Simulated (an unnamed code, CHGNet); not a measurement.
# How the c axis length of NiAs-type CoSb moves with the method

No measured value is used here.

```json
[
 {"level (code)": "CHGNet 0.3.0", "value (Å)": "5.091"},
 {"level (code)": "LDA (unnamed code)", "value (Å)": "___"},
 {"level (code)": "PBE (unnamed code)", "value (Å)": "___"},
 {"level (code)": "PBE-D3(BJ) (unnamed code)", "value (Å)": "5.133"},
 {"level (code)": "PBE-D4 (unnamed code)", "value (Å)": "5.138"},
 {"level (code)": "r²SCAN (unnamed code)", "value (Å)": "___"},
 {"level (code)": "r²SCAN+rVV10 (unnamed code)", "value (Å)": "5.136"},
 {"level (code)": "LC-ωPBE (unnamed code)", "value (Å)": "5.109"},
 {"level (code)": "Hartree–Fock (unnamed code)", "value (Å)": "5.910"}
]
```

**Question.** Fill in the missing entries.

**Answer.** 
- LDA (unnamed code), value (Å): 5.081
- PBE (unnamed code), value (Å): 5.194
- r²SCAN (unnamed code), value (Å): 5.154

The crystal itself was run without spin with LDA, PBE, PBE-D3(BJ), PBE-D4, r²SCAN, r²SCAN+rVV10, LC-ωPBE, Hartree–Fock; a magnetic state was not tried in these runs. LC-ωPBE, Hartree–Fock: the run has no spin polarisation, so it can have missed a magnetic state. Cutoffs and k meshes differ between the levels. The unnamed code's density-functional and Hartree–Fock values are scalar-relativistic unless marked +SOC, with PAW data made under PBE.

Machine-learned potentials (CHGNet 0.3.0) are trained on DFT data: a solid inside that data is no test of them.
